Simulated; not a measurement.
Take PbS in the rock salt structure (space group Fm-3m, No. 225) as the base.

PbS has the cubic space group Fm-3m (No. 225), the rock salt structure, Pearson symbol cF8. Cell: a = 5.903 Å, b = 5.903 Å, c = 5.903 Å, α = 90.00°, β = 90.00°, γ = 90.00°. S on 4a is coordinated by 6 Pb at 2.951 Å (octahedral). Pb on 4b is coordinated by 6 S at 2.951 Å (octahedral). (Neighbours: up to the widest gap in distance over summed covalent radii, below 1.35, at either atom; cation-cation and far metal-metal contacts left out.)
(The calculation used a cell of 2 atoms; values per cell refer to that cell.)

Levels (PAW): PBEsol (420 eV, spin-orbit coupling left out); r2SCAN (500 eV, no spin-orbit coupling).

Its gap is 0.19 eV with PBEsol and 0.55 eV with r2SCAN.

The change: Te takes the place of S on all its sites, then cell and atoms are relaxed.

With PBEsol the gap becomes 0.65 eV.

### Question
If the r2SCAN correction stayed the same, what would the r2SCAN gap be, and what does the r2SCAN run give?

### Answer
A rigid correction of +0.36 eV gives 1.01 eV. The r2SCAN run gives 1.00 eV, so the two effects roughly add.

Single points use the geometry relaxed with PBEsol. With Pb and Te present, leaving out spin-orbit coupling can change the band edges. No phonon test of stability was made. A zero or small gap of PbS can be the functional's error rather than a property of the material.
